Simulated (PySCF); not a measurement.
PySCF 2.14.0, unrestricted WB97X/def2-svp, df: C[CH]NC(C)C, charge 0, multiplicity 2, 18 atoms. The geometry is a generated start, not checked to be a minimum at this level.

| Quantity | Result |
|---|---|
| task | energy |
| method | wb97x |
| basis | def2-svp |
| two-electron scheme | density fitting |
| mol.max_memory | 3000 MB |
| mf.max_cycle | 100 |
| mf.init_guess | minao (default) |
| mf.DIIS | CDIIS (default) |
| mf.diis_space | 8 (default) |
| mf.conv_tol | 1e-09 (default) |
| mf.grids.level | 3 (default) |
| basis functions | 144 |
| grid points | 202192 |

```xyz
18

C      2.8119     0.2794    -0.0029
C      1.3921     0.5765     0.3247
N      0.4259    -0.2928    -0.1816
C     -0.9310    -0.3165     0.3303
C     -1.5536     1.0761     0.2828
C     -1.7344    -1.2926    -0.5273
H      3.0341     0.3852    -1.0750
H      3.0706    -0.7443     0.2795
H      3.4655     0.9603     0.5360
H      1.0956     1.6098     0.3976
H      0.7976    -1.2222    -0.3328
H     -0.9505    -0.6684     1.3801
H     -1.4456     1.4965    -0.7137
H     -1.0733     1.7381     0.9976
H     -2.6103     1.0174     0.5289
H     -1.3065    -2.2922    -0.4778
H     -2.7638    -1.3451    -0.1834
H     -1.7243    -0.9651    -1.5631
```

Charge 0 and multiplicity 2 are set for this test and not shown to be the ground state.

One run each on 2 threads, 1 BLAS thread. Values of level_shift (Hartree) tried: 0 (default), 0.1, 0.3, 1.

Question: How does the count of Fock builds change with level_shift (Hartree), and where is it least?

Answer: Fewest Fock builds, within one of each other: 0 (default) with 13, 0.1 with 14. The count rises to 26 at 1. All converge to one solution.

| level_shift (Hartree) | Fock builds | end |
|---|---|---|
| 0 (default) | 13 | same solution |
| 0.1 | 14 | same solution |
| 0.3 | 17 | same solution |
| 1 | 26 | same solution |
